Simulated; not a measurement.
One structure in several materials: (110) film, 5 layers, bare. Model cells with vacuum, each cut from its own PBE crystal and relaxed in the symmetry of the start; in-plane lattice held, smallest surface cell. Spin was allowed only where a name says so.

Candidates: ZnSe (zinc blende); InP (zinc blende); BP (zinc blende); BAs (zinc blende). Scalar-relativistic, no spin-orbit coupling.

**Question.** Rank these by gap (lowest first), as PBE gives it.

**Answer.** BAs (zinc blende) (0.47 eV), BP (zinc blende) (0.56 eV), InP (zinc blende) (1.0 eV), ZnSe (zinc blende) (1.7 eV)
